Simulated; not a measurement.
Amorphous Si$_{24}$O$_{18}$C$_{12}$N$_{12}$H$_{6}$, 72 atoms at 2.25 g/cm³, one PBE-relaxed geometry, zone centre. Methods: PBE, scalar-relativistic without spin-orbit coupling; r2SCAN, scalar-relativistic without spin-orbit coupling; HSE06, scalar-relativistic without spin-orbit coupling. Plane waves to 420 eV (r2SCAN 500 eV); exact exchange is cut at the cell's faces. The higher rungs were started with moments on some atoms, which died out.

Preparation: random packing, a CHGNet melt and quench, and a DFT relaxation. O and N atoms were pushed apart under 1.9 Å during the dynamics, to hinder bonds among them. The hot cell started wider than the set density and was brought back towards it in steps. It is the lowest in DFT energy of 2 quenches. It is a model cell: composition and starting density were chosen by hand, and all elements were melted together. No dispersion term was used. Its density started from a set value of 2.25 and ended at 2.25 g/cm³. The quench (nominally 470 K/ps over its main leg) was far faster than any real one, so the model tends to hold more defects than a real film. One small periodic cell is one sample of the glass; other quenches scatter about these values. The volume was held where the preparation left it, at a PBE pressure of -0.8 GPa (tension). Stress components on the final sampling reach 3.6 GPa. On a 2×2×2 Γ-centred mesh force components of up to 0.15 eV/Å stay, since the relaxation ran on the zone centre alone.

The relaxation ran on the zone centre alone. At PBE the gap is 0.58 eV on a 2×2×2 Γ-centred mesh, and the spacing at the zone centre alone 0.74 eV.

Q: What zone-centre spacing does r2SCAN give, roughly?

A: 0.86 eV (+0.12 eV against PBE).

Q: What zone-centre spacing does HSE06 give, roughly?

A: 1.45 eV (+0.72 eV against PBE).

The highest filled and the lowest empty state spread over these numbers of atoms (participation numbers): PBE: 6.1 and 13.8; r2SCAN: 5.8 and 11.7; HSE06: 5.5 and 10.5.
